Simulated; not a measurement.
Start from Mg$_{2}$Ge in the anti-fluorite structure (space group Fm-3m, No. 225; a = 6.3644 Å).

Structures relaxed with the program, PBEsol, PAW, cutoff 420 eV, scalar-relativistic without spin-orbit coupling.

Base:

Simulated powder pattern, Mo Kα, λ = 0.71073 Å (kinematic, ideal powder, no thermal factors, no anomalous dispersion; the 14 strongest lines at most, above 2 %, up to 2θ = 40°):

| 2θ (°) | I/Imax (%) | hkl |
|---|---|---|
| 11.10 | 83 | (111) |
| 12.82 | 4.2 | (200) |
| 18.17 | 100 | (220) |
| 21.34 | 46 | (311) |
| 25.81 | 18 | (400) |
| 28.17 | 20 | (331) |
| 28.92 | 2.1 | (420) |
| 31.75 | 37 | (422) |
| 33.73 | 15 | (511) |
| 36.83 | 11 | (440) |
| 38.58 | 14 | (531) |

Modification: W takes the place of Ge on all its sites; the structure is relaxed again.

**Question.** Predict the new powder pattern.

**Answer.** 
Simulated powder pattern, Mo Kα, λ = 0.71073 Å (kinematic, ideal powder, no thermal factors, no anomalous dispersion; the 14 strongest lines at most, above 2 %, up to 2θ = 40°):

```csv
2θ (°),d (Å),I/Imax (%),hkl
10.93,3.730,100,(111)
12.63,3.230,27,(200)
17.90,2.284,74,(220)
21.02,1.948,60,(311)
21.97,1.865,9.3,(222)
25.42,1.615,14,(400)
27.74,1.482,27,(331)
28.48,1.445,14,(420)
31.26,1.319,30,(422)
33.21,1.243,21,(333)
36.26,1.142,9.3,(440)
37.98,1.092,21,(531)
38.54,1.077,7.2,(600)
```

The indices refer to each structure's own conventional cell; one index is shown for lines that coincide.

No phonon test of stability was made. As relaxed here, Mg2W is a hypothetical phase, not in the database extracts checked. All final runs are without spin polarisation. Mg2W has a high density of states at the Fermi level and may be magnetic at this level.
